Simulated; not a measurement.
**SnSe2: response to strain**

The reference is SnSe2 in the CdI2 type structure (space group P-3m1, No. 164; a = 3.8403 Å, c = 6.0057 Å; layered, stacked along the Cartesian z axis). Axes: x lies along a and z along c of the hexagonal cell.

Strains are applied to the cell and any free atomic positions relax; under biaxial strain the out-of-plane vector relaxes too; under stress the whole cell relaxes.

Levels (PAW): PBE-D3(BJ) (420 eV, scalar-relativistic without spin-orbit coupling); r2SCAN+rVV10 (500 eV, no SOC).

The base cell above is that of PBE-D3(BJ); each level relaxes its own structures.

```csv
case,"shift of the gap caused by the change, PBE-D3(BJ)","shift of the gap caused by the change, r2SCAN+rVV10"
"biaxial strain −0.83 %, plane normal [001], relaxed out of plane",+0.08 eV,-0.01 eV
isotropic strain +5.32 %,-0.09 eV,-0.13 eV
uniaxial strain ε_zz = +0.94 %,+0.06 eV,+0.04 eV
tensor shear ε_yz = +1.84 %,-0.04 eV,-0.03 eV
"uniaxial stress, 0.5 GPa tension along z",+0.15 eV,+0.03 eV
```

The two levels differ by at most about 0.12 eV. Band edges were read from a 10×10×6 k-mesh and lines between high-symmetry points, and the conduction-band minimum lies off the high-symmetry points, so shifts of a few hundredths of an eV, and their order, are uncertain.

Stability under load was not tested beyond the relaxation. The gap itself depends strongly on the level of theory: unstrained SnSe2 has 0.36 eV with PBE-D3(BJ) and 0.94 eV with r2SCAN+rVV10.
